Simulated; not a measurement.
The structure below was relaxed with PBEsol (PAW; 420 eV plane waves; without spin-orbit coupling), earlier PAW set.

```
Sc
1.0
   -1.81386     1.81386     1.81386
    1.81386    -1.81386     1.81386
    1.81386     1.81386    -1.81386
Sc
1
Direct
  0.00000   0.00000   0.00000
```

### Question
Find the space group and the Wyckoff positions.

### Answer
Space group Im-3m (No. 229); a = 3.628 Å, b = 3.628 Å, c = 3.628 Å, α = 90.00°, β = 90.00°, γ = 90.00°

```
atom  site  symmetry       x       y       z
----  ----  --------  ------  ------  ------
Sc      2a      m-3m  0.0000  0.0000  0.0000
```

### Question
Describe the coordination.

### Answer
The crystal has 2 atoms in its conventional cell. Conventional cell: a = b = c = 3.6277 Å, α = β = γ = 90.00°. Sc sees 8 Sc at 3.142 Å and 6 Sc at 3.628 Å. (Neighbours: up to the widest gap in distance over summed covalent radii, below 1.35, at either atom.)

Whether these cells are dynamically stable was not tested. All final runs are without spin polarisation. The cell was made from Nb by this change: Nb → Sc; the result is body-centred cubic Sc, the metal's high-temperature form, here relaxed without thermal motion. At room temperature Sc is hexagonal close-packed.
